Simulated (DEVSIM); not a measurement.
Structure: Co/Ta2O5/n-Si capacitor, at 400 K.

| layer (left to right) | material | thickness (nm) | Nd (cm⁻³) |
|---|---|---|---|
| 1 | Ta2O5 | 8.70 | - |
| 2 | Si | 8900 | 4.2e15 |

Metal gate on the left, work function 5 eV. Fixed charge at the semiconductor interface 4.9e10 cm⁻² (in units of +e); no interface traps.

Constants are typed, rounded textbook-type inputs, not results; the design itself was drawn at random and stands for no fabricated device. Values at 300 K; Nc and Nv go as T^1.5, mobilities as T to minus their exponent, the gap by Varshni's rule with the affinity fixed.

| parameter | Ta2O5 | Si |
|---|---|---|
| gap (eV) | 4.4 | 1.124 |
| affinity (eV) | 3.3 | 4.05 |
| permittivity | 24 | 11.7 |
| Nc (cm⁻³) | - | 2.86e19 |
| Nv (cm⁻³) | - | 3.1e19 |
| Varshni α (eV/K) | - | 0.000473 |
| Varshni β (K) | - | 636 |

DEVSIM, 1D Poisson equation in equilibrium, Boltzmann statistics, complete ionisation; no quantum confinement or tunnelling. Metal contacts follow the ideal Schottky-Mott rule: no Fermi-level pinning, no interface dipoles.

Base results: flat-band voltage (V) 0.63; capacitance of the dielectric stack (μF/cm²) 2.44; minimum of the low-frequency capacitance (μF/cm²) 0.0351; threshold voltage (band bending 2φF) (V) 0.16.

**Question.** What follows from this one change: interface trap density 0 → 3e+11 cm^-2 eV^-1?

**Answer.** flat-band voltage little changed (0.63 V); capacitance of the dielectric stack little changed (2.44 μF/cm²); minimum of the low-frequency capacitance 0.0351 → 0.0810 μF/cm²; threshold voltage (band bending 2φF) little changed (0.16 V).

**Question.** What follows from this one change: fixed charge 4.9e+10 → 5.149e+12 cm^-2?

**Answer.** flat-band voltage 0.63 → 0.29 V; capacitance of the dielectric stack little changed (2.44 μF/cm²); minimum of the low-frequency capacitance little changed (0.0348 μF/cm²); threshold voltage (band bending 2φF) 0.16 → -0.17 V.

**Question.** What follows from this one change: gate work function 5 → 5.15 eV?

**Answer.** flat-band voltage 0.63 → 0.78 V; capacitance of the dielectric stack little changed (2.44 μF/cm²); minimum of the low-frequency capacitance 0.0351 → 0.0343 μF/cm²; threshold voltage (band bending 2φF) 0.16 → 0.31 V.
